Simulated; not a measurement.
System: interstitial O in wurtzite ZnO (charge state -2). All values below come from PBE, PAW (plane waves to 420 eV).

Cell of 72 host sites held at the relaxed PBE lattice; one k-point at (0.125, 0.250, 0.250); Fermi-Dirac width 0.01 eV, spin-restricted; finite-size errors left in. Energies are static. The charge state is imposed; whether it is stable for some Fermi level was not computed. Sites that were not tried may lie lower. The start lies 0.22 eV above the lowest site run (PBE) and is a very shallow minimum: another, shorter step leads from it to a site of the lowest kind over a barrier of only about 0.005 eV, so the step below isn't the easiest way out.

Barriers: single points on a 2×2×2 k-point mesh shifted by half a step along c at the bands' geometries.

The step: several atoms move together, O the farthest; the atom moves 1.86 Å along (-0.36, -0.62, -0.10) of the unit cell; the moving atom starts with neighbours 2 O at 2.48, O at 2.49; 2 Zn at 1.97, Zn at 1.98, Zn at 2.38, 2 Zn at 2.44 Å and ends with Zn at 1.88, 2 Zn at 1.96, Zn at 2.07 Å.

Task: What migration barrier of this step does PBE, PAW give?

Result: 0.33 eV forward and 0.55 eV backward. At the saddle the moving atom has neighbours Zn at 1.84, Zn at 1.89, Zn at 2.03 Å. The saddle point's order was not checked.
